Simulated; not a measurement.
**LiNbO2: pressure series**

Start from LiNbO₂ (space group P6_3/mmc, No. 194; a = 2.8921 Å, c = 10.3926 Å).

Cell and atoms are relaxed at each pressure.

Levels (PAW): PBEsol (420 eV, no spin-orbit coupling); HSE06 (420 eV, no SOC).

Band gaps by level, all at the geometries relaxed with PBEsol:

```json
[
 {"case": "base", "PBEsol": "1.66 eV", "HSE06": "2.43 eV"},
 {"case": "pressure −2 GPa", "PBEsol": "1.65 eV", "HSE06": "2.42 eV"},
 {"case": "pressure −1 GPa", "PBEsol": "1.66 eV", "HSE06": "2.43 eV"},
 {"case": "pressure 0.7 GPa", "PBEsol": "1.67 eV", "HSE06": "2.44 eV"},
 {"case": "pressure 1.5 GPa", "PBEsol": "1.67 eV", "HSE06": "2.44 eV"},
 {"case": "pressure 3 GPa", "PBEsol": "1.68 eV", "HSE06": "2.45 eV"},
 {"case": "pressure 5 GPa", "PBEsol": "1.69 eV", "HSE06": "2.46 eV"},
 {"case": "pressure 10 GPa", "PBEsol": "1.71 eV", "HSE06": "2.49 eV"}
]
```

Single points use the geometry relaxed with PBEsol. Load acts through the strain it causes; cell and atoms are relaxed under it. No phonon test of stability was made. Competing high-pressure phases were not computed.
